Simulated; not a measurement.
Take ZrO₂ in the fluorite structure (space group Fm-3m, No. 225; a = 5.116 Å) as the base. Axes: x, y, z lie along the cube axes.

All numbers come from Kohn–Sham DFT with the PBE functional, run with PAW and 420 eV plane waves, no SOC.

Strains are applied to the cell and any free atomic positions relax; under biaxial strain the out-of-plane vector relaxes too.

One change was made to it. Results:

```json
[
 {"quantity": "pressure (mean of the normal stresses, compression positive)", "base": "0.00 GPa", "after": "0.26 GPa"},
 {"quantity": "energy relative to the base (free energy F)", "base": "0 meV/atom", "after": "+4.0 meV/atom"},
 {"quantity": "valley order (the lowest conduction-band minima on the path, energy above the VBM, named in the base's zone)", "base": "Γ 3.32 eV; X along ⟨100⟩ 3.75 eV; a point along ⟨110⟩, about 0.8 Å⁻¹ from Γ 3.75 eV; L along ⟨111⟩ 3.94 eV", "after": "Γ 3.31 eV; a point along [01-1], about 0.9 Å⁻¹ from Γ 3.62 eV; X along [100] 3.75 eV; X along [010] 3.76 eV"}
]
```

Problem. Which change produced these results?
(A) isotropic strain +5.38 %
(B) tensor shear ε_yz = −2.16 %
(C) biaxial strain +3.19 %, plane normal [111], relaxed out of plane

Solution. B, tensor shear ε_yz = −2.16 %. For comparison, the valley order in the other runs: biaxial strain +3.19 %, plane normal [111], relaxed out of plane gives Γ 3.27 eV; a point along [01-1], about 0.8 Å⁻¹ from Γ 3.54 eV; L along [1-11] 3.61 eV; X along [001] 3.68 eV; isotropic strain +5.38 % gives Γ 2.86 eV; X along ⟨100⟩ 3.19 eV; a point along ⟨110⟩, about 0.8 Å⁻¹ from Γ 3.20 eV; L along ⟨111⟩ 3.32 eV.

The levels and masses belong to the bands next to the band gap. Whether these cells are dynamically stable was not tested. This is not the structure that ZrO2 has at room temperature and ambient pressure.
